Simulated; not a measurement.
ZnS under load (space group P6_3mc), PBE with spin-orbit coupling, rigid bands. Condition of this run: biaxial stress in the c plane of -3 GPa (compression positive) (the target of the relaxation). Band gap 2.17 eV, N_c = 1.94e18 cm⁻³ and N_v = 2.51e19 cm⁻³ at 300 K, conductivity masses along z (a = (3.86, 0.00, 0.00) Å; b = (-1.93, 3.34, 0.00) Å; c = (0.00, 0.00, 6.13) Å) of 0.181 mₑ (electrons) and 0.548 mₑ (holes). Take k_BT = 0.02585 eV.

Problem. What thermal injection velocity √(2k_BT/πm) limits a ballistic channel along the direction named?

Solution. 1.26e7 cm/s for electrons and 7.27e6 cm/s for holes, a ratio of √(m_h/m_e) = 1.74, for dilute carriers.

Problem. Find the intrinsic carrier density and the intrinsic Fermi level.

Solution. n_i = √(N_c N_v) exp(−E_g/2k_BT) = 6.98e18 × exp(−41.97) = 4.1e0 cm⁻³. The level lies (k_BT/2) ln(N_v/N_c) = 33 meV from mid-gap (positive towards the conduction band). Each 0.1 eV added to the gap lowers n_i by a factor of 6.9.

Problem. A film of it is 5 nm thick, with its normal along the direction named. Estimate the confinement energies in an infinite well.

Solution. ħ²π²/(2m t²) = 0.376 eV·nm²/(m/mₑ × t²) gives 83.1 meV for electrons and 27.4 meV for holes, so the gap would widen to about 2.28 eV. Finite barriers and nonparabolic bands lower this, and with several valleys or bands the heaviest mass along the normal sets the lowest level, not this average.

Rigid bands with the computed gap; masses take one relaxation time for all states. Geometry: cell and atoms relaxed with PBEsol.
